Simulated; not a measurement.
PbO, response to strain

Consider PbO (space group P4/nmm, No. 129; a = 3.970 Å, c = 4.705 Å).

Strains are applied to the cell and any free atomic positions relax.

Level of theory: plane-wave PAW DFT at the PBEsol-D3(BJ) level (unnamed code 420 eV), spin-orbit coupling left out.

Notes on the quantities. energy relative to the base: free energy F.

| isotropic strain (%) | energy relative to the base (meV/atom) |
|---|---|
| 0 | 0.0 |
| 0.6 | 0.9 |
| 1.2 | ? |
| 1.8 | 7.9 |
| 2.4 | 13.6 |
| 3 | 20.7 |

Problem. Fit ΔE = Aε² + Bε³ (ε in %) to the rows shown and predict the withheld row.

Solution. Least squares on the printed values gives A = 2.63 and B = -0.11 meV/atom (largest residual 0.0 meV/atom); this predicts 3.6 meV/atom, and the run gives 3.6 meV/atom, in agreement.

Whether these cells are dynamically stable was not tested.
